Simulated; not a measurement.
YN: tensor shear ε_xy = +2.00 %

Take YN in the rock salt structure (space group Fm-3m, No. 225; a = 4.8562 Å) as the base. Axes: x, y, z lie along the cube axes.

It is then changed as follows: tensor shear ε_xy = +2.00 % (engineering shear γ = 0.0400), atoms relaxed at fixed cell.

Computed with an electronic-structure code, PBEsol, PAW, cutoff 420 eV, no spin-orbit coupling. k-mesh 12×12×12 (Γ-centred); smearing 0.05 eV (Fermi–Dirac).

The shortest interatomic distance stays 4.588 bohr and the energy goes up by 9.0 meV/atom. The pressure (mean of the normal stresses, compression positive) is still 0.0 GPa and the band gap becomes zero (base: 0.08 eV). The stress (xx, yy, zz, yz, xz, xy; compression positive) comes out as (0.1, 0.1, -0.2, 0.0, 0.0, -5.0) GPa (rough).

Final structure:

```yaml
crystal:
  lattice:
    - [0.04856, 2.42808, 2.42808]
    - [2.42808, 0.04856, 2.42808]
    - [2.47664, 2.47664, 0.00000]
  atoms:
    - { symbol: Y, position: [0.00000, 0.00000, 0.00000] }
    - { symbol: N, position: [0.50000, 0.50000, 0.50000] }
```

The mesh was chosen for an insulator and is coarse for the gapless case. Without a gap, meshes like the base's 12×12×12 leave anisotropic stresses uncertain by several tenths of a GPa, and small strain energies with them. The cells carry an imposed strain or load. No phonon test of stability was made. The final runs are not spin-polarised. A zero or small gap of YN can be the functional's error rather than a property of the material.
